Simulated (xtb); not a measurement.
xtb 6.7.1, GFN2-xTB: In(H)(Me)2(MeCN) (CC#N.[CH3][InH][CH3]), 16 atoms. The geometry is a generated start, not checked to be a minimum at this level.

```json
{
 "method": "GFN2-xTB",
 "--acc": "1 (default)",
 "--etemp (K)": "300 (default)",
 "detailed input (--input)": "none: ANC optimiser, Lindh (1995) Hessian, microcycle=20, maxdispl=1.0, hlow=0.01 (default)",
 "basis_functions": "40",
 "valence_electrons": "34"
}
```

```xyz
16

In    -1.1448     0.9132     0.4191
H     -2.2629    -0.3262     0.9063
C      0.0942     1.8832     1.9831
H     -0.1662     1.5536     2.9880
H     -0.0150     2.9673     1.9363
H      1.1422     1.6416     1.8003
C     -1.3437     1.7412    -1.6269
H     -2.2239     2.3765    -1.7259
H     -1.4166     0.9398    -2.3605
H     -0.4626     2.3427    -1.8546
C      1.5148    -3.1032    -0.4748
C      0.8833    -1.8359    -0.2857
N      0.3828    -0.8169    -0.1381
H      1.8128    -3.5071     0.4919
H      2.3940    -2.9866    -1.1062
H      0.8117    -3.7832    -0.9523
```

The structure is relaxed from this start with --opt LEVEL for the levels crude, sloppy, loose, lax, normal, tight, vtight, extreme, once each. Up to the end of the extreme run atoms move by at most 0.88 Å along an axis.

### Question
Choose the cheapest level whose final energy lies within 5 meV of that of extreme.

### Answer
tight: 45 cycles against 122, ending 0.92 meV above.

| level | cycles | energy above the extreme run (meV) | gradient norm (eV/Å) |
|---|---|---|---|
| crude | 1 | 13 | 0.16 |
| sloppy | 1 | 13 | 0.16 |
| loose | 1 | 13 | 0.16 |
| lax | 2 | 12 | 0.053 |
| normal | 13 | 6.5 | 0.038 |
| tight | 45 | 0.92 | 0.041 |
| vtight | 85 | 0.15 | 0.0024 |
| extreme | 122 | — | 0.0018 |
